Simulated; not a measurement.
Given:

```
CELL_PARAMETERS angstrom
      3.55440     0.00000     0.00000
      0.00000     3.55440     0.00000
      0.00000     0.00000     5.38961
ATOMIC_POSITIONS crystal
  Sn 0.00000 0.00000 0.00000
  Sn 0.50000 0.50000 0.50000
  O  0.00000 0.50000 0.18259
  O  0.00000 0.50000 0.68259
  O  0.50000 0.00000 0.31741
  O  0.50000 0.00000 0.81741
```

A single point on hypothetical P4_2/nmc SnO2 with a change (pressure 0.7 GPa), its geometry relaxed with PBEsol.

Calculations: PBEsol, with spin-orbit coupling. k-mesh 9×9×6 (Γ-centred); smearing 0.05 eV (Fermi–Dirac).

Predict the electron mass.

0.17 mₑ along c, 0.14 mₑ across (at Γ).

Single points use the geometry relaxed with PBEsol. The levels and masses belong to the bands next to the band gap. Load acts through the strain it causes; cell and atoms are relaxed under it. Masses are band curvatures over ±0.01 Å⁻¹ around the edge. Stability against distortions was not tested. The cell was made from SnO$_{2}$ (space group P4_2/nmc, No. 137; a hypothetical phase, not in the database extracts checked) by this change: pressure 0.7 GPa.
